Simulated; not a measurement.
A structure of HfS2 on HfS2 (HfS2 octahedral (1T)) off equilibrium:

```xyz
78
Lattice="13.0439 0.0000 0.0000 -6.5220 11.2964 0.0000 0.0000 0.0000 27.0500" Properties=species:S:1:pos:R:3 pbc="T T T"
S      2.0068     0.5793     9.0000
S      1.0034     4.0551     9.0000
S      0.0000     7.5309     9.0000
S     -1.0034    11.0067     9.0000
S      4.5152     3.1862     9.0000
S      3.5118     6.6620     9.0000
S      2.5084    10.1378     9.0000
S      8.0270     2.3172     9.0000
S      7.0236     5.7930     9.0000
S      6.0203     9.2688     9.0000
S     11.5389     1.4483     9.0000
S     -2.5084     4.9241     9.0000
S     -3.5118     8.3999     9.0000
Hf     0.0000     0.0000    10.4500
Hf    -1.0034     3.4758    10.4500
Hf    -2.0068     6.9516    10.4500
Hf    -3.0101    10.4274    10.4500
Hf     2.5084     2.6069    10.4500
Hf     1.5051     6.0827    10.4500
Hf     0.5017     9.5585    10.4500
Hf     6.0203     1.7379    10.4500
Hf     5.0169     5.2137    10.4500
Hf     4.0135     8.6895    10.4500
Hf     9.5321     0.8690    10.4500
Hf     8.5287     4.3448    10.4500
Hf     7.5253     7.8206    10.4500
S      0.5017     2.0276    11.9000
S     -0.5017     5.5034    11.9000
S     -1.5051     8.9792    11.9000
S      4.0135     1.1586    11.9000
S      3.0101     4.6344    11.9000
S      2.0068     8.1102    11.9000
S      7.5253     0.2897    11.9000
S      6.5220     3.7655    11.9000
S      5.5186     7.2413    11.9000
S      4.5152    10.7171    11.9000
S     10.0338     2.8965    11.9000
S      9.0304     6.3723    11.9000
S     -5.0169     9.8481    11.9000
S     -2.0068     8.1102    15.1500
S      0.5017     5.5034    15.1500
S      1.5051     8.9792    15.1500
S     -4.5152    10.7171    15.1500
S      3.0101     2.8965    15.1500
S      4.0135     6.3723    15.1500
S      5.0169     9.8481    15.1500
S      5.5186     0.2897    15.1500
S      6.5220     3.7655    15.1500
S      7.5253     7.2413    15.1500
S      9.0304     1.1586    15.1500
S     10.0338     4.6344    15.1500
S     -0.5017     2.0276    15.1500
Hf    -4.0135     8.6895    16.6000
Hf    -1.5051     6.0827    16.6000
Hf    -0.5017     9.5585    16.6000
Hf     0.0000     0.0000    16.6000
Hf     1.0034     3.4758    16.6000
Hf     2.0068     6.9516    16.6000
Hf     3.0101    10.4274    16.6000
Hf     3.5118     0.8690    16.6000
Hf     4.5152     4.3448    16.6000
Hf     5.5186     7.8206    16.6000
Hf     7.0236     1.7379    16.6000
Hf     8.0270     5.2137    16.6000
Hf    10.5355     2.6069    16.6000
S     -2.5084    10.1378    18.0500
S      0.0000     7.5309    18.0500
S      1.0034    11.0067    18.0500
S      1.5051     1.4483    18.0500
S      2.5085     4.9241    18.0500
S      3.5118     8.3999    18.0500
S     11.0372     0.5793    18.0500
S      5.0169     2.3172    18.0500
S      6.0203     5.7930    18.0500
S      7.0237     9.2688    18.0500
S      8.5287     3.1862    18.0500
S     -3.5118     6.6620    18.0500
S     -1.0034     4.0551    18.0500
```

These are PBE+D3(BJ) (plane waves to 420 eV, PAW) values and carry that method's errors. Scalar-relativistic, without spin–orbit coupling. Its k-point mesh 3×3×1, Fermi–Dirac width 0.01 eV. A dipole correction is on.

Task: What forces act on the atoms (eV/Å, in the order given)?

Result: 
| atom | Fx | Fy | Fz |
|---|---|---|---|
| S1 | 0.004 | -0.003 | -0.060 |
| S2 | 0.003 | 0.004 | -0.058 |
| S3 | 0.000 | 0.000 | -0.056 |
| S4 | 0.001 | 0.007 | -0.065 |
| S5 | -0.010 | -0.002 | -0.058 |
| S6 | 0.006 | -0.005 | -0.065 |
| S7 | -0.004 | 0.001 | -0.058 |
| S8 | 0.007 | -0.007 | -0.058 |
| S9 | 0.003 | 0.010 | -0.058 |
| S10 | -0.005 | -0.001 | -0.060 |
| S11 | 0.001 | 0.005 | -0.060 |
| S12 | -0.007 | -0.003 | -0.065 |
| S13 | 0.002 | -0.004 | -0.058 |
| Hf14 | 0.000 | 0.000 | 0.047 |
| Hf15 | -0.002 | 0.002 | 0.044 |
| Hf16 | 0.001 | -0.004 | 0.039 |
| Hf17 | 0.002 | 0.001 | 0.044 |
| Hf18 | -0.002 | -0.003 | 0.032 |
| Hf19 | 0.002 | 0.003 | 0.039 |
| Hf20 | -0.004 | 0.001 | 0.039 |
| Hf21 | 0.001 | 0.002 | 0.044 |
| Hf22 | 0.001 | -0.002 | 0.044 |
| Hf23 | -0.001 | -0.002 | 0.044 |
| Hf24 | 0.003 | 0.000 | 0.032 |
| Hf25 | -0.002 | 0.000 | 0.044 |
| Hf26 | -0.001 | 0.003 | 0.032 |
| S27 | 0.032 | -0.005 | 0.030 |
| S28 | -0.036 | -0.003 | 0.026 |
| S29 | 0.015 | 0.033 | 0.026 |
| S30 | -0.005 | -0.003 | 0.093 |
| S31 | -0.006 | 0.016 | 0.102 |
| S32 | 0.021 | -0.030 | 0.026 |
| S33 | -0.011 | -0.013 | 0.102 |
| S34 | 0.000 | 0.000 | -0.067 |
| S35 | 0.000 | 0.006 | 0.093 |
| S36 | -0.011 | 0.030 | 0.030 |
| S37 | 0.005 | -0.003 | 0.093 |
| S38 | 0.016 | -0.003 | 0.102 |
| S39 | -0.021 | -0.025 | 0.030 |
| S40 | -0.021 | -0.030 | -0.026 |
| S41 | 0.036 | -0.003 | -0.026 |
| S42 | -0.015 | 0.033 | -0.026 |
| S43 | 0.011 | 0.030 | -0.030 |
| S44 | -0.005 | -0.003 | -0.093 |
| S45 | -0.016 | -0.003 | -0.102 |
| S46 | 0.021 | -0.025 | -0.030 |
| S47 | 0.011 | -0.013 | -0.102 |
| S48 | 0.000 | 0.000 | 0.067 |
| S49 | 0.000 | 0.006 | -0.093 |
| S50 | 0.005 | -0.003 | -0.093 |
| S51 | 0.006 | 0.016 | -0.102 |
| S52 | -0.032 | -0.005 | -0.030 |
| Hf53 | 0.001 | -0.002 | -0.044 |
| Hf54 | -0.002 | 0.003 | -0.039 |
| Hf55 | 0.004 | 0.001 | -0.039 |
| Hf56 | 0.000 | 0.000 | -0.047 |
| Hf57 | 0.002 | 0.002 | -0.044 |
| Hf58 | -0.001 | -0.004 | -0.039 |
| Hf59 | -0.002 | 0.001 | -0.044 |
| Hf60 | -0.003 | 0.000 | -0.032 |
| Hf61 | 0.002 | 0.000 | -0.044 |
| Hf62 | 0.001 | 0.003 | -0.032 |
| Hf63 | -0.001 | 0.002 | -0.044 |
| Hf64 | -0.001 | -0.002 | -0.044 |
| Hf65 | 0.002 | -0.003 | -0.032 |
| S66 | 0.004 | 0.001 | 0.058 |
| S67 | 0.000 | 0.000 | 0.056 |
| S68 | -0.001 | 0.007 | 0.065 |
| S69 | -0.001 | 0.005 | 0.060 |
| S70 | 0.007 | -0.003 | 0.065 |
| S71 | -0.002 | -0.004 | 0.058 |
| S72 | -0.004 | -0.003 | 0.060 |
| S73 | -0.007 | -0.007 | 0.058 |
| S74 | -0.003 | 0.010 | 0.058 |
| S75 | 0.005 | -0.001 | 0.060 |
| S76 | 0.010 | -0.002 | 0.058 |
| S77 | -0.006 | -0.005 | 0.065 |
| S78 | -0.003 | 0.004 | 0.058 |
